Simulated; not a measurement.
## CrPdO2, response to strain

Take CrPdO2 (space group R-3m, No. 166; a = 2.968 Å, c = 18.140 Å (hexagonal axes); ferromagnetic; a model cell, its experimental status unchecked; relaxed with 0.1 eV smearing) as the base. Axes: x lies along a and z along c of the hexagonal cell.

Strains are applied to the cell and any free atomic positions relax; under biaxial strain the out-of-plane vector relaxes too.

Levels (PAW): PBE (420 eV, no spin-orbit coupling); PBEsol (420 eV, no spin-orbit coupling).

The base cell above is that of PBE; each level relaxes its own structures.

Notes on the quantities. energy relative to the base: free energy F.

```csv
case,"energy relative to the base, PBE","energy relative to the base, PBEsol"
"biaxial strain −0.81 %, plane normal [001], relaxed out of plane",+1.3 meV/atom,?
isotropic strain −2.70 %,+48 meV/atom,+52 meV/atom
isotropic strain −2.22 %,+32 meV/atom,?
isotropic strain +1.75 %,+17 meV/atom,?
isotropic strain +2.24 %,+27 meV/atom,+29 meV/atom
isotropic strain +5.67 %,+151 meV/atom,+165 meV/atom
uniaxial strain ε_zz = +2.70 %,+11 meV/atom,+12 meV/atom
```

Problem. Some entries are withheld; estimate them.

Solution. 
- biaxial strain −0.81 %, plane normal [001], relaxed out of plane, energy relative to the base, PBEsol: +1.3 meV/atom
- isotropic strain −2.22 %, energy relative to the base, PBEsol: +34 meV/atom
- isotropic strain +1.75 %, energy relative to the base, PBEsol: +18 meV/atom

The two levels differ by at most about 14 meV/atom. They put the cases in the same order.

Whether these cells are dynamically stable was not tested. No Hubbard U is applied and the magnetic state is the run's own (CrPdO2 ferromagnetic); other magnetic orders, which need larger cells, were not tried and can change the gap.
